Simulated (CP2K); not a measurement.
A self-consistent single point of Rb₂S (Fm-3m, 3 atoms in the cell) with CP2K.

Level of theory: LDA (Pade form), GPW, DZVP-MOLOPT-PBE-GTH basis, GTH-PBE potentials (POTENTIAL_UZH) run with CP2K 2026.2.

```
CELL_PARAMETERS angstrom
      5.40536     0.00000     0.00000
      2.70268     4.68118     0.00000
      2.70268     1.56039     4.41345
ATOMIC_POSITIONS crystal
  Rb 0.75000 0.75000 0.75000
  Rb 0.25000 0.25000 0.25000
  S  0.00000 0.00000 0.00000
```

Reference input (self-consistent single point, DFT PBEsol, GPW, DZVP-MOLOPT-PBE-GTH basis, GTH-PBE potentials (POTENTIAL_UZH)): CUTOFF = 500 Ry; REL_CUTOFF = 60 Ry; SMEAR/METHOD = FERMI_DIRAC; ELECTRONIC_TEMPERATURE = 580.23 K; KPOINTS/SCHEME = MONKHORST-PACK 5 5 5; XC_FUNCTIONAL = PBE:PBESOL; Rb/BASIS_SET = DZVP-MOLOPT-PBE-GTH-q9; Rb/POTENTIAL = GTH-PBE-q9; S/BASIS_SET = DZVP-MOLOPT-PBE-GTH-q6; S/POTENTIAL = GTH-PBE-q6; METHOD = GPW; EPS_DEFAULT = 1e-10. This run's input differs from it in these lines:

```diff
@@ -42,6 +42,3 @@
     &XC
-      &XC_FUNCTIONAL
-        &PBE
-          PARAMETRIZATION PBESOL
-        &END PBE
+      &XC_FUNCTIONAL PADE
       &END XC_FUNCTIONAL
```

The program printed (abridged):

```
 SCF WAVEFUNCTION OPTIMIZATION

  Step     Update method      Time    Convergence         Total energy    Change
     1 NoMix/Diag. 0.30E+00      -     0.68795946       -58.3987579123 -5.84E+01
     2 Broy./Diag. 0.30E+00      -     0.16005287       -57.9877676329  4.11E-01
     3 Broy./Diag. 0.30E+00      -     0.14439795       -58.2288615495 -2.41E-01
     4 Broy./Diag. 0.30E+00      -     0.04204588       -58.2842747249 -5.54E-02
     5 Broy./Diag. 0.30E+00      -     0.03866731       -58.1899928276  9.43E-02
     6 Broy./Diag. 0.30E+00      -     0.00695607       -58.2581606761 -6.82E-02
   [... 3 lines left out ...]
    10 Broy./Diag. 0.30E+00      -     0.00001226       -58.2647185720  3.45E-06
    11 Broy./Diag. 0.30E+00      -     0.00003130       -58.2647457890 -2.72E-05
    12 Broy./Diag. 0.30E+00      -     0.00000022       -58.2648033251 -5.75E-05
    13 Broy./Diag. 0.30E+00      -     0.00000004       -58.2648025624  7.63E-07
  *** SCF run converged in    13 steps ***

  Overlap energy of the core charge distribution:               0.00000000000000
  Self energy of the core charge distribution:               -118.17082097286669
  Core Hamiltonian energy:                                     26.12324418192295
  Hartree energy:                                              43.37469854097007
  Exchange-correlation energy:                                 -9.59192431236572
  Electronic entropic energy:                                  -0.00000000004041
  Fermi energy:                                                 0.12050727739084

  Total energy:                                               -58.26480256237980
  Total energy (extrapolated to T->0):                        -58.26480256235959

   [... lines left out ...]

 STRESS| Analytical stress tensor [bar]
 STRESS|                        x                   y                   z
 STRESS|      x       -2.02026363519E+03  -5.82450346870E-05  -4.11861638100E-05
 STRESS|      y       -5.82450346870E-05  -2.02032985206E+03   1.26810963013E-02
 STRESS|      z       -4.11861638100E-05   1.26810963013E-02  -2.02034476997E+03
 STRESS| 1/3 Trace                                            -2.02031275241E+03
```

The run converged in 13 iterations. Against the reference run the pressure goes from 0.77 to -0.20 GPa and the gap on the mesh goes from 2.109 to 1.914 eV.

The starting cell comes from a database of computed structures (which also holds hypothetical and non-ambient phases and stackings), without a prior relaxation at this level. Its lattice was rescaled by a random factor within 2.5 % of one. Values carry the incompleteness of an atom-centred basis. The potentials were made for another functional than the one used.

Cost on one core of a shared machine: roughly 60 s.
